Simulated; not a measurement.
Start from GaCuSe2 in the chalcopyrite structure (space group I-42d, No. 122; a = 5.6718 Å, c = 11.2626 Å). Axes: x, y, z lie along a, b, c of the conventional cell.

Level of theory: PBE (PAW, scalar-relativistic without spin-orbit coupling).

Strains are applied to the cell and any free atomic positions relax.

One change was made to it. Results:

```tsv
quantity	base	after
pressure (mean of the normal stresses, compression positive)	0.0 GPa	0.0 GPa
energy relative to the base (free energy F)	0 meV/atom	+2.8 meV/atom
shortest interatomic distance	2.430 Å	2.425 Å
```

### Question
Which of these changes matches the shifts?
(A) tensor shear ε_xz = +1.60 %
(B) tensor shear ε_xz = +0.80 %
(C) tensor shear ε_xz = +0.40 %

### Answer
A, tensor shear ε_xz = +1.60 %. For comparison, the energy relative to the base in the other runs: tensor shear ε_xz = +0.40 % gives +0.2 meV/atom; tensor shear ε_xz = +0.80 % gives +0.7 meV/atom.

No phonon test of stability was made. All final runs are without spin polarisation.
